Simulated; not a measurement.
The starting structures come from a database of crystals and need not be the phases stable at ambient conditions.

 Where the default PAW files enter, the runs use the earlier of the program's two default sets.

```yaml
crystal:
  lattice:
    - [4.50617, 0.00000, 0.00000]
    - [0.00000, 4.50617, 0.00000]
    - [0.00000, 0.00000, 6.34882]
  atoms:
    - { symbol: Al, position: [0.00000, 0.00000, 0.00000] }
    - { symbol: In, position: [0.50000, 0.50000, 0.50000] }
    - { symbol: Sb, position: [0.00000, 0.50000, 0.23337] }
    - { symbol: Sb, position: [0.50000, 0.00000, 0.76663] }
```

Space group of this cell: P-4m2. The cell is taken as given.

All values below come from r2SCAN (plane waves, PAW).

The current runs along the normal of the first two printed vectors; no spin-orbit coupling. Scaled by the factor s: the length along the current (ions clamped). Meshes 8×8×6 and 8×8 across the current in all rows.

```csv
s,mean pressure (GPa),slowest mid-gap decay constant κ (1/Å)
0.97,1.5,0.086
1.00,-0.1,0.071
1.03,-1.4,?
```

**Question.** Take the slope of the slowest mid-gap decay constant κ against ln s from the two given rows, extrapolate to s = 1.03, and say what the run there gives.

**Answer.** Slope = (0.086 − 0.071) / ln 0.97 = -0.492 1/Å. The line gives 0.071 + (-0.492) × ln 1.03 = 0.056 1/Å. The run gives 0.058 1/Å, 0.002 1/Å over the line, 11 % of the predicted step.
